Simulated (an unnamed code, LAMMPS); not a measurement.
# Random Si-Ge alloy, 5x5x5 cubic cells, lattice parameter by Vegard's rule

Cell 28.30 × 28.30 × 28.30 Å, Si346Ge654, 1000 atoms. Prepared with Tersoff's 1989 multicomponent potential (SiCGe.tersoff) run with LAMMPS: minimisation. 

That structure was relaxed on with the unnamed code with PBE, support functions at accuracy medium on the grid of 370 eV. Basis: localised support functions (accuracy medium) on a full density matrix. k-points: zone centre alone; occupations: Fermi-Dirac, 0.020 eV; spin polarisation not allowed. Scalar-relativistic, no spin-orbit coupling.

The cell was held fixed near PBE's own lattice parameter, which is wider than the measured one for this composition. This leaves the classical minimum under 3.3 GPa of tension and the DFT structure under 0.4 GPa.

What does DFT change in the classical structure?

The energy falls by 0.6 meV an atom over 3 steps; atoms move by 0.017 Å root mean square, 0.04 Å at most.
```json
[
 {"quantity": "4-fold atoms (%)", "classical minimum": "100.0", "after DFT steps": "100.0"},
 {"quantity": "spread of bond angles (°)", "classical minimum": "0.9", "after DFT steps": "1.2"}
]
```
